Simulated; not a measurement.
**What biaxial strain −4.40 %, plane normal [001], relaxed out of plane does to BN**

Start from BN in the h-BN type structure (space group P6_3/mmc, No. 194; a = 2.500 Å, c = 6.525 Å; layered, stacked along the Cartesian z axis). Axes: x lies along a and z along c of the hexagonal cell.

One thing is altered: compressive biaxial strain of 4.40 % in the plane normal to [001], as in epitaxy on a mismatched substrate; the out-of-plane cell vector and the atoms relax.

The values are results of plane-wave PAW DFT at the r2SCAN+rVV10 level (unnamed code 500 eV), spin-orbit coupling left out, earlier PAW set, not measurements. Settings: 15×15×5 k-points, 0.05 eV Fermi–Dirac smearing.

| quantity | base | changed | shift |
|---|---|---|---|
| volume per atom | 8.83 Å³ | 8.06 Å³ | -0.764 Å³ |
| space group | P6_3/mmc (No. 194) | P6_3/mmc (No. 194) | – |
| shortest interatomic distance | 2.727 bohr | 2.607 bohr | -0.120 bohr |
| pressure (mean of the normal stresses, compression positive) | 0.00 GPa | 41.24 GPa | +41.24 GPa |
| band gap | 4.74 eV | 4.96 eV | +0.227 eV |
| gap character | indirect, k = (0.267, 1/3, 0) in the run's primitive reciprocal basis → M | indirect, k = (0.267, -0.400, 0) in the run's primitive reciprocal basis → M (the same k-point as in the base, written for another choice of in-plane cell vectors) | – |
| smallest direct gap | 5.18 eV | 5.54 eV | +0.36 eV |
| width of the top valence band | 3.33 eV | 3.79 eV | +0.46 eV |
| electron mass (principal values) | – | 0.23, 1.7, 2.6 mₑ (at M) | – |
| out-of-plane strain | – | -0.05 % | – |
| ratio −ε⊥/ε∥ | – | -0.01 | – |
| mean in-plane stress (compression positive) | – | +61.9 GPa | – |

Final structure (turned so that z lies along the plane normal):

```
BN
1.0
    2.38976     0.00000     0.00000
    1.19488     2.06959     0.00000
    0.00000     0.00000     6.52179
B N
2 2
Direct
  0.33333   0.33333   0.25000
  0.66667   0.66667   0.75000
  0.33333   0.33333   0.75000
  0.66667   0.66667   0.25000
```

Cost of the whole job for the changed cell (relaxation, final SCF and bands): around 50 core-seconds (rough).

Effective masses come from finite differences of ±0.01 Å⁻¹. Stability against distortions was not tested.
